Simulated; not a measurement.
## SrO with two functionals, pressure −2 GPa

The reference is SrO in the rock salt structure (space group Fm-3m, No. 225; a = 5.195 Å).

(Cell as relaxed with PBE.)

Levels (PAW): PBE (420 eV, spin-orbit coupling left out); r2SCAN (500 eV, scalar-relativistic without spin-orbit coupling).

Each level relaxes its own structure.

| base | PBE | r2SCAN |
|---|---|---|
| volume per atom | 17.53 Å³ | 17.17 Å³ |
| lattice parameter a | 5.195 Å | 5.160 Å |
| band gap | 3.33 eV | 3.80 eV |

Modification: a negative pressure, −2 GPa.

```
quantity                           PBE  r2SCAN
-----------------------------  -------  ------
shortest interatomic distance  2.619 Å     ___
smallest direct gap            3.44 eV     ___
band gap                       3.33 eV     ___
```

Task: Given the PBE results, estimate those of r2SCAN.

Result: 
- shortest interatomic distance, r2SCAN: 2.599 Å
- smallest direct gap, r2SCAN: 3.90 eV
- band gap, r2SCAN: 3.81 eV

PBE's shortest interatomic distance lies 0.020 Å above r2SCAN's (0.8 %); PBE's smallest direct gap lies 0.46 eV below r2SCAN's; PBE's band gap lies 0.473 eV below r2SCAN's. Neither level is exact; r2SCAN is the comparison here, not a measurement.

Load acts through the strain it causes; cell and atoms are relaxed under it. No phonon test of stability was made.
